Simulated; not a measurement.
The parent structure is KBr in the rock salt structure (space group Fm-3m, No. 225).

```
CELL_PARAMETERS angstrom
      0.00000     3.35273     3.35273
      3.35273     0.00000     3.35273
      3.35273     3.35273     0.00000
ATOMIC_POSITIONS crystal
  K  0.00000 0.00000 0.00000
  Br 0.50000 0.50000 0.50000
```

Cartesian axes are those of the cell as printed.

Computed with PBE, without spin-orbit coupling.

For the base:

| Item | Value |
|---|---|
| Electron mass | 0.39 mₑ (at Γ) |

Now apply this change: uniaxial strain ε_zz = +2.00 %, all other strain components held at zero; the atoms relax in the strained cell.

Problem. What does the calculation give for the electron mass after the change?

Solution. The electron mass is still 0.39 mₑ (at Γ).

Problem. Predict the new energy relative to the base.

Solution. The energy rises by 1.3 meV/atom.

The levels and masses belong to the bands next to the band gap. Masses are band curvatures over ±0.01 Å⁻¹ around the edge. Stability against distortions was not tested.
